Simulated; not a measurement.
End structure of the clean (110) surface of RhAl (2x2 cell, cut with top plane Al + Rh):

```xyz
32
Lattice="6.0030 0.0000 0.0000 0.0000 8.4896 0.0000 0.0000 0.0000 25.5000" Properties=species:S:1:pos:R:3 pbc="T T T"
Al     0.0000     2.1224     9.5160
Al     0.0000     6.3672     9.5160
Al     3.0015     2.1224     9.5160
Al     3.0015     6.3672     9.5160
Rh     1.5008     0.0000     9.6483
Rh     1.5008     4.2448     9.6483
Rh     4.5023     0.0000     9.6483
Rh     4.5023     4.2448     9.6483
Al     0.0000     0.0000    11.6671
Al     0.0000     4.2448    11.6671
Al     3.0015     0.0000    11.6671
Al     3.0015     4.2448    11.6671
Rh     1.5008     2.1224    11.7253
Rh     1.5008     6.3672    11.7253
Rh     4.5023     2.1224    11.7253
Rh     4.5023     6.3672    11.7253
Al     0.0000     2.1224    13.8329
Al     0.0000     6.3672    13.8329
Al     3.0015     2.1224    13.8329
Al     3.0015     6.3672    13.8329
Rh     1.5008     0.0000    13.7747
Rh     1.5008     4.2448    13.7747
Rh     4.5023     0.0000    13.7747
Rh     4.5023     4.2448    13.7747
Al     0.0000     0.0000    15.9840
Al     0.0000     4.2448    15.9840
Al     3.0015     0.0000    15.9840
Al     3.0015     4.2448    15.9840
Rh     1.5008     2.1224    15.8517
Rh     1.5008     6.3672    15.8517
Rh     4.5023     2.1224    15.8517
Rh     4.5023     6.3672    15.8517
```

Slab: 32 atoms, 6.5 Å thick at the start (thin: gaps and levels are the slab's own); k 5x4x1, smearing 0.1 eV, dipole-corrected; 16 atoms held, the rest relaxed; symmetry of the start imposed; no spin, no spin-orbit, no U.

Problem. Estimate the work function of the top face that PBE run with an electronic-structure code returns for this input.

Solution. 4.82 eV
